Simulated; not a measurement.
Input and output of a relaxation of cell and atoms for GaAgSe₂ (I-42d, 8 atoms in the cell).

Method: PBE, PAW files (plane waves).

```xyz
8
Lattice="-2.9307 2.9307 5.4345 2.9307 -2.9307 5.4345 2.9307 2.9307 -5.4345" Properties=species:S:1:pos:R:3 pbc="T T T"
Ga     2.9307     0.0000     2.7173
Ga     0.0000     0.0000     5.4345
Ag     0.0000     0.0000     0.0000
Ag     0.0000     2.9307     2.7173
Se     1.4654     1.2799     4.0759
Se     4.2106     1.4654     1.3586
Se     1.4654     1.6508    -1.3586
Se    -1.2799     1.4654     6.7932
```

Reference input (self-consistent single point, DFT, PBE, plane waves, PAW files): basis.ecutwfc = 420 eV; kpoints.mp_grid.grid = 3 3 3; hamiltonian.xc = pbe; hamiltonian.pseudopotentials = {kind: paw} (the program's default PAW files); scf.occupations.method = fermi_dirac; scf.occupations.width = 0.02 eV. This run's input differs from it in these lines:

```diff
@@ -28,2 +28,4 @@
     width: 0.02
+relax:
+  cell: {}
 output:
```

The program printed (abridged):

```
   [... SCF lines of the steps left out ...]
relax step   1: F+E_penalty+E_count = -44626.87085088 eV  Δ(F+E_penalty+E_count) = +0.000e0 eV  max|allowed force component| = 3.319e-1 eV/Å  Δτ_max = 0.0000 Å  P = +6.491 GPa  Ω = 186.710 Å³  (10 SCF iters, dr2 threshold 1.00e-7 eV, accepted)
relax step   2: F+E_penalty+E_count = -44627.21837379 eV  Δ(F+E_penalty+E_count) = -3.475e-1 eV  max|allowed force component| = 1.856e-1 eV/Å  Δτ_max = 0.0069 Å  P = +0.562 GPa  Ω = 204.274 Å³  energy of the carried Pulay correction = -4.464e-3 eV  [...]
   [... lines left out ...]
relax step   4: F+E_penalty+E_count = -44627.22888200 eV  Δ(F+E_penalty+E_count) = -2.554e-4 eV  max|allowed force component| = 2.107e-3 eV/Å  Δτ_max = 0.0031 Å  P = +0.002 GPa  Ω = 205.932 Å³  energy of the carried Pulay correction = -4.865e-3 eV  [...]
relax step   5: F+E_penalty+E_count = -44627.23277024 eV  Δ(F+E_penalty+E_count) = -3.888e-3 eV  max|allowed force component| = 2.411e-3 eV/Å  Δτ_max = 0.0000 Å  P = -0.015 GPa  Ω = 205.932 Å³  stress off target by 2.85e-2 GPa  SCF on the basis [...]
basis re-selected at this cell: Δ(F+E_penalty+E_count) = -3.888e-3 eV, ΔP = -0.018 GPa vs the last step
the relaxation is at rest under the 8 symmetry operations that the run kept from its start: a minimum is not shown …
Free energy (F): -44627.232770 eV
Internal energy: -44627.232693 eV  (E = F + TS)
E sigma→0 (E₀):  -44627.232731 eV
Entropy (-TS):   -0.000078 eV (-0.010 meV/atom)
Fermi energy:    7.243200 eV
--- Forces (eV/Å), atoms counted from 1 ---
  atom   1  Ga     0.00000000    -0.00000000    -0.00000000
   [... lines left out ...]
  cell:  # Å, volume = 205.9320 Å³
   [... lines left out ...]
    - { symbol: Se, position: [0.5957153859278811, 0.6249999999999999, 0.4707153859278811] }
    - { symbol: Se, position: [0.3749999999999999, 0.8457153859278812, 0.9707153859278813] }
    - { symbol: Se, position: [0.1542846140721189, 0.125, 0.5292846140721188] }
    - { symbol: Se, position: [0.8749999999999998, 0.40428461407211863, 0.029284614072118825] }
```

The run converged. 

Summary of the result:
Free energy E − TS (on the zero of these files): -44627.2328 eV
Gap on the k-point mesh: 0.22 eV
Pressure: -0.02 GPa
Largest force (vector length): 0.002 eV/Å
Final cell: a = 7.0624 Å, b = 7.0624 Å, c = 7.0624 Å, α = 129.23°, β = 129.23°, γ = 74.64°
Final volume per atom: 25.74 Å³
Relaxation steps: 5

The starting cell comes from a database of computed structures (which also holds hypothetical and non-ambient phases and stackings), without a prior relaxation at this level. Its lattice was rescaled by a random factor within 2.5 % of one. The relaxation keeps the symmetry of its start, so its end need not be a minimum. The program's pressure includes its estimate of the finite-basis (Pulay) stress.

Keys are those of the program.
